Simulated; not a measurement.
Consider a 32-atom supercell of BeO in the wurtzite structure (space group P6_3mc, No. 186; a = 2.712 Å, c = 4.405 Å) at its relaxed geometry.

(Cell as relaxed with PBE.)

Levels (PAW): PBE (420 eV, no spin-orbit coupling); PBEsol (420 eV, no SOC).

Each level relaxes its own structure.

One thing is altered: one Be atom is replaced by V, atoms relaxed at fixed cell, starting from a slightly rattled geometry.

```tsv
quantity	PBE	PBEsol
gap of the supercell	0.39 eV	___
total moment of the cell	3.0 μB	___
shift of the gap caused by the change	-7.06 eV	___
largest displacement of a host atom from its site in the perfect cell	0.44 Å	___
```

**Question.** Predict the PBEsol column.

**Answer.** 
- gap of the supercell, PBEsol: 0.24 eV
- total moment of the cell, PBEsol: 3.0 μB
- shift of the gap caused by the change, PBEsol: -7.27 eV
- largest displacement of a host atom from its site in the perfect cell, PBEsol: 0.45 Å

PBE's gap of the supercell lies 0.15 eV above PBEsol's; PBE's shift of the gap caused by the change lies 0.21 eV above PBEsol's; the two agree on the total moment of the cell. Neither level is exact; PBEsol is the comparison here, not a measurement.

Other magnetic orders, which the real material may have, were not ruled out. The cell is small, so the values are those of an ordered compound at a high defect concentration; dilute-limit values will differ.
